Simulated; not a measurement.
# A computed series for GaCo: thickness series

Take GaCo in the CsCl type structure (space group Pm-3m, No. 221; a = 2.8400 Å; non-magnetic) as the base. Axes: x, y, z lie along the cube axes.

Free-standing slabs (2 atom(s) a layer) normal to [110] with 15 Å of vacuum; in-plane cell held at bulk.

Calculations: PBEsol, without spin-orbit coupling.

Notes on the quantities. excess energy per area of both faces: slab less bulk energy over the cell's area: twice a surface energy; uncertain by up to 0.2 J/m²; layer's space group: with vacuum.

```csv
variant,excess energy per area of both faces,thickness between the outermost nuclei,layer's space group,shortest interatomic distance
base,–,–,–,2.459 Å
1 layer,–,–,Pmmm (No. 47),2.459 Å
2 layers,3.82 J/m²,2.38 Å,Pmma (No. 51),?
3 layers,3.6 J/m²,4.30 Å,Pmmm (No. 47),2.375 Å
4 layers,?,6.37 Å,Pmma (No. 51),2.382 Å
5 layers,3.4 J/m²,8.40 Å,Pmmm (No. 47),2.373 Å
6 layers,3.4 J/m²,10.41 Å,Pmma (No. 51),2.371 Å
7 layers,3.4 J/m²,12.42 Å,Pmmm (No. 47),2.370 Å
```

**Question.** Some entries are withheld; estimate them.

**Answer.** 
- 2 layers, shortest interatomic distance: 2.478 Å
- 4 layers, excess energy per area of both faces: 3.5 J/m²

The excess energy carries the mismatch between the slab's and the bulk's meshes. Stability against distortions was not tested. Seeded moments were not kept for the base. All final runs are without spin polarisation.
